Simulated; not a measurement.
Input:

```xyz
2
Lattice="0.0000 1.7373 1.7373 1.7373 0.0000 1.7373 1.7373 1.7373 0.0000" Properties=species:S:1:pos:R:3 pbc="T T T"
C      0.0000     0.0000     0.0000
C      0.8686     0.8686     0.8686
```

The numbers are results of LDA, finite-displacement electron-phonon coupling, linearised Boltzmann equation (plane waves, PAW, scalar-relativistic), not measurements. Condition of this run: hydrostatic pressure 25 GPa (the target of the relaxation). Cell: relaxed with this functional, without spin-orbit coupling, then loaded as said.

**Question.** Predict the intrinsic electron mobility at 300 K.

**Answer.** 1630 cm²/(V·s).

Scattering by harmonic phonons alone: no impurities, screening or carrier-carrier scattering, bands fixed at 0 K. A fine mesh of half the divisions gives 1670 cm²/(V·s). The mesh was bound by memory.
